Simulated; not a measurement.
A geometry from early in the relaxation of the (311) surface of fcc La in its 1x1 cell, outermost plane spacing 1.59 Å in the ideal cut.

```yaml
crystal:
  lattice:
    - [3.73718, 0.00000, 0.00000]
    - [-1.86859, 6.19741, 0.00000]
    - [0.00000, 0.00000, 26.00000]
  atoms:
    - { symbol: La, position: [0.72727, 0.45454, 0.31613] }
    - { symbol: La, position: [0.45455, 0.90909, 0.37742] }
    - { symbol: La, position: [0.18182, 0.36364, 0.43871] }
    - { symbol: La, position: [0.90909, 0.81818, 0.50000] }
    - { symbol: La, position: [0.63636, 0.27273, 0.56129] }
    - { symbol: La, position: [0.36364, 0.72727, 0.62258] }
    - { symbol: La, position: [0.09091, 0.18182, 0.68387] }
```

Model: 7-atom slab, 9.6 Å thick at the start (thin: gaps and levels are the slab's own), 11x6x1 mesh, Fermi-Dirac 0.1 eV, dipole correction, one frame; held to the part of the start's symmetry that mesh and held atoms allow; no spin, no spin-orbit, no U.

Question: Which of the free atoms feel forces over three tenths of the largest in PBE, and what are they?

Answer: 

```csv
atom,Fx (eV/Å),Fy,Fz
La1,0.00,0.03,0.24
La7,0.00,-0.03,-0.24
La3,0.00,0.03,-0.22
La5,0.00,-0.03,0.22
```
